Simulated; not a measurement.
MgB2: response to strain

Consider MgB2 (space group P6/mmm, No. 191; a = 3.0753 Å, c = 3.5248 Å; relaxed with 0.1 eV smearing).

Strains are applied to the cell and any free atomic positions relax.

The values are results of PBE, PAW, 420 eV (spin-orbit coupling left out), not measurements.

Notes on the quantities. pressure: mean of the normal stresses, compression positive; energy relative to the base: free energy F.

```json
[
 {"case": "base", "shortest interatomic distance": "3.355 bohr", "pressure": "0.0 GPa", "energy relative to the base": "0 meV/atom"},
 {"case": "isotropic strain −3.00 %", "shortest interatomic distance": "3.255 bohr", "pressure": "16.4 GPa", "energy relative to the base": "+40 meV/atom"},
 {"case": "isotropic strain −1.50 %", "shortest interatomic distance": "3.305 bohr", "pressure": "[?]", "energy relative to the base": "[?]"},
 {"case": "isotropic strain −1.00 %", "shortest interatomic distance": "3.322 bohr", "pressure": "4.8 GPa", "energy relative to the base": "+4.2 meV/atom"},
 {"case": "isotropic strain −0.50 %", "shortest interatomic distance": "3.338 bohr", "pressure": "2.4 GPa", "energy relative to the base": "+1.0 meV/atom"},
 {"case": "isotropic strain +0.50 %", "shortest interatomic distance": "3.372 bohr", "pressure": "-2.2 GPa", "energy relative to the base": "+1.0 meV/atom"},
 {"case": "isotropic strain +1.00 %", "shortest interatomic distance": "3.389 bohr", "pressure": "-4.3 GPa", "energy relative to the base": "+4.0 meV/atom"},
 {"case": "isotropic strain +1.50 %", "shortest interatomic distance": "3.406 bohr", "pressure": "-6.3 GPa", "energy relative to the base": "+8.9 meV/atom"},
 {"case": "isotropic strain +2.50 %", "shortest interatomic distance": "3.439 bohr", "pressure": "-9.8 GPa", "energy relative to the base": "+24 meV/atom"},
 {"case": "isotropic strain +3.00 %", "shortest interatomic distance": "3.456 bohr", "pressure": "-11.5 GPa", "energy relative to the base": "+34 meV/atom"}
]
```

Task: Fill in the withheld entries from the trend.

Result: 
- isotropic strain −1.50 %, pressure: 7.5 GPa
- isotropic strain −1.50 %, energy relative to the base: +9.6 meV/atom

No phonon test of stability was made. All final runs are without spin polarisation.
